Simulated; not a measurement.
# CaNi5: pressure series

Start from CaNi5 (space group P6/mmm, No. 191; a = 4.8463 Å, c = 3.8772 Å; ferromagnetic; a cell from a computed database, its experimental status unchecked).

Cell and atoms are relaxed at each pressure.

Method: PBEsol (PAW; 420 eV plane waves; spin-orbit coupling left out).

```csv
variant,largest site moment,lattice parameter a
base,0.46 μB,9.158 bohr
pressure 0.3 GPa,0.46 μB,9.151 bohr
pressure 0.7 GPa,0.45 μB,9.141 bohr
pressure 1.5 GPa,0.44 μB,9.122 bohr
pressure 3 GPa,0.42 μB,9.088 bohr
pressure 5 GPa,0.37 μB,9.044 bohr
pressure 7.5 GPa,0.00 μB,8.989 bohr
```

Other magnetic orders, which the real material may have, were not ruled out. Load acts through the strain it causes; cell and atoms are relaxed under it. No phonon test of stability was made. Competing high-pressure phases were not computed. Starting moments died away, wholly or in part, for pressure 7.5 GPa; another magnetic solution may exist.
